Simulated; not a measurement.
Short convergence ladders for the (001) slab of SrO (cut from a parent of space group no. 225; 8 atoms in the cell)

```xyz
8
Lattice="3.6304 0.0000 0.0000 -3.6304 3.6304 0.0000 0.0000 0.0000 21.7013" Properties=species:S:1:pos:R:3 pbc="T T T"
O     -1.8152     1.8152     9.5671
O      0.0000     0.0000     7.0000
O     -1.8152     1.8152    14.7013
O      0.0000     0.0000    12.1343
Sr     0.0000     0.0000     9.5671
Sr    -1.8152     1.8152     7.0000
Sr     0.0000     0.0000    14.7013
Sr    -1.8152     1.8152    12.1343
```

Base method: PBEsol, PAW files made with PBE (plane waves).

Base settings: basis.ecutwfc = 420 eV; kpoints.mp_grid.grid = 9 9 1; hamiltonian.xc = pbesol; hamiltonian.pseudopotentials = {kind: paw} (the program's default PAW files); scf.occupations.method = fermi_dirac; scf.occupations.width = 0.05 eV.

The count of work is k-points × plane waves × bands × iterations; it is no time. Core times come from one kind of shared machine, to one figure; runs under 30 s give none.

**The vacuum**

The mesh stays at the base's, so the ladder's end is converged at best in this setting alone.

Only quantities that move along the ladder and can be compared are tabulated.

| vacuum between outermost atoms (Å) | free energy less the last step's (meV/atom) | largest difference of a force vector from the last step's (eV/Å) | gap on the mesh (eV) | count of work / last |
|---|---|---|---|---|
| 3.0 | -80.97 | 0.510 | 3.163 | 0.21 |
| 4.0 | -18.99 | 0.194 | 2.588 | 0.26 |
| 5.0 | -2.51 | 0.036 | 2.306 | 0.31 |
| 6.0 | 0.05 | 0.014 | 2.310 | 0.33 |
| 7.0 | 0.19 | 0.006 | 2.365 | 0.39 |
| 8.0 | 0.09 | 0.003 | 2.427 | 0.42 |
| 10.0 | 0.00 | 0.001 | 2.553 | 0.43 |
| 12.0 | -0.01 | 0.000 | 2.630 | 0.52 |
| 14.0 | 0.00 | 0.000 | 2.664 | 0.58 |
| 17.0 | 0.00 | 0.000 | 2.680 | 0.66 |
| 20.0 | 0.00 | 0.000 | 2.683 | 0.74 |
| 25.0 | -0.01 | 0.000 | 2.684 | 0.87 |
| 30.0 | 0.00 | 0.000 | 2.684 | 1.0 |

Smallest vacuum between outermost atoms (Å) that holds the forces within 0.02 eV/Å of the last step, with all finer ones: 6.0, at 0.33 of the last step's count of work; the step before is off by 0.036 eV/Å.

Smallest vacuum between outermost atoms (Å) that holds the free energy within 2 meV/atom of the last step, with all finer ones: 6.0, at 0.33 of the last step's count of work; the step before is off by 2.5 meV/atom.

Smallest vacuum between outermost atoms (Å) that holds the gap on the mesh within 0.01 eV of the last step, with all finer ones: 17.0; the step before is off by 0.020 eV.

**The plane-wave cutoff**

The mesh stays at the base's, so the ladder's end is converged at best in this setting alone.

Only quantities that move along the ladder and can be compared are tabulated.

| basis.ecutwfc | free energy less the last step's (meV/atom) | largest difference of a force vector from the last step's (eV/Å) | gap on the mesh (eV) | count of work / last |
|---|---|---|---|---|
| 210 eV | 2225.71 | 0.209 | 2.518 | 0.11 |
| 250 eV | 722.78 | 0.038 | 2.662 | 0.15 |
| 295 eV | 196.17 | 0.021 | 2.642 | 0.19 |
| 355 eV | 27.99 | 0.004 | 2.662 | 0.28 |
| 420 eV | 2.10 | 0.000 | 2.664 | 0.35 |
| 505 eV | 0.30 | 0.000 | 2.665 | 0.47 |
| 630 eV | 0.14 | 0.000 | 2.665 | 0.65 |
| 840 eV | 0.00 | 0.000 | 2.665 | 1.0 |

Coarsest basis.ecutwfc that holds the forces within 0.01 eV/Å of the last step, with all finer ones: 355 eV, at 0.28 of the last step's count of work; the step before is off by 0.021 eV/Å.

Coarsest basis.ecutwfc that holds the gap on the mesh within 0.05 eV of the last step, with all finer ones: 250 eV, at 0.15 of the last step's count of work; the step before is off by 0.15 eV.

Coarsest basis.ecutwfc that holds the free energy within 5 meV/atom of the last step, with all finer ones: 420 eV, at 0.35 of the last step's count of work; the step before is off by 28 meV/atom.

**The depth of the relaxed slab**

On a (001) slab of SrO (cut from a parent of space group no. 225; 4 atoms in the cell), and deeper slabs.

In this ladder: relax = atoms; relax.f_tol = 0.02 eV/Å.

Surface energy = (E_slab − N e_bulk)/2A, with e_bulk from the bulk crystal on its finest mesh (328 k-points); errors per atom of slab and bulk, whose meshes differ, grow with N.

The mesh stays at the base's, so the ladder's end is converged at best in this setting alone.

Only quantities that move along the ladder and can be compared are tabulated.

| atoms | surface energy (J/m²) | gap on the mesh (eV) | relaxation steps | core time / last (rough) |
|---|---|---|---|---|
| 4 | 0.545 | 2.283 | 5 | – |
| 12 | 0.579 | 2.632 | 5 | 0.4 |
| 16 | 0.579 | 2.650 | 5 | 0.6 |
| 20 | 0.579 | 2.655 | 5 | 1 |

Smallest size that holds the gap on the mesh within 0.05 eV of the last step, with all finer ones: 12, at about 0.4 of the last step's time; the step before is off by 0.37 eV.

Smallest size that holds the surface energy within 0.02 J/m² of the last step, with all finer ones: 12, at about 0.4 of the last step's time; the step before is off by 0.034 J/m².

On the base run: the starting cell has typed, rounded lattice constants, without a prior relaxation at this level. The slab is cut from that crystal, and its faces are unrelaxed. Its lattice was rescaled by up to half a per cent. Spin polarisation is off, though cut faces can carry moments; a gap of a slab can lie between surface states.

Keys are those of the program.
